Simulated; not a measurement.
Start from a 12-atom supercell of ZrSi₂ (space group Cmcm, No. 63; a = 3.6887 Å, b = 14.8584 Å, c = 3.6668 Å for the conventional cell) at its relaxed geometry. The supercell is not the conventional cell: its edges are 7.65, 5.20 and 5.20 Å.

Computed with an electronic-structure code, r2SCAN, PAW, cutoff 500 eV, scalar-relativistic without spin-orbit coupling.

Base values:

- Pressure: 0.0 GPa

Modification: a neutral P on a Si site of the zigzag chains (two Si neighbours at 2.39 Å, not the Si square net with four at 2.60 Å), atoms relaxed at fixed cell, starting from a slightly rattled geometry.

Task: What does the calculation give for the largest displacement of a host atom from its site in the perfect cell and pressure after the change?

Result: The largest displacement of a host atom from its site in the perfect cell amounts to 0.05 Å; the pressure goes from zero to -0.9 GPa.

In so small a cell the defect repeats every few ångströms: this is an ordered compound, not a dilute defect. The final runs are not spin-polarised. The defect cell is not spin-polarised.
